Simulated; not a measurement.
Start of a relaxation of diamond-type Si, (110) cell, strained to AlAs (held in plane at the lattice of AlAs):

```
CELL_PARAMETERS angstrom
      4.05122     0.00000     0.00000
      0.00000     5.72716     0.00000
      0.00000     0.00000     3.73872
ATOMIC_POSITIONS crystal
  Si 0.00000 0.00000 0.00000
  Si 0.50000 0.25000 0.00000
  Si 0.50000 0.50000 0.50000
  Si 0.00000 0.75000 0.50000
```

Calculation: PBE (plane waves to 420 eV, PAW). Spin–orbit coupling is left out. Its k-point mesh 8×6×8, Fermi–Dirac width 0.01 eV.

Held fixed: cell quantities a, b, angles; free forces relaxed under 0.01 eV/Å.

**Question.** What does it relax into, and how much energy is released?

**Answer.** The energy falls by 0.035 eV, and the end has space group Imma, which the start had and the run cannot lower.

```
CELL_PARAMETERS angstrom
      4.05122     0.00000     0.00000
      0.00000     5.72716     0.00000
      0.00000     0.00000     3.80061
ATOMIC_POSITIONS crystal
  Si 0.00000 0.00293 0.00000
  Si 0.50000 0.24707 0.00000
  Si 0.50000 0.50293 0.50000
  Si 0.00000 0.74707 0.50000
```
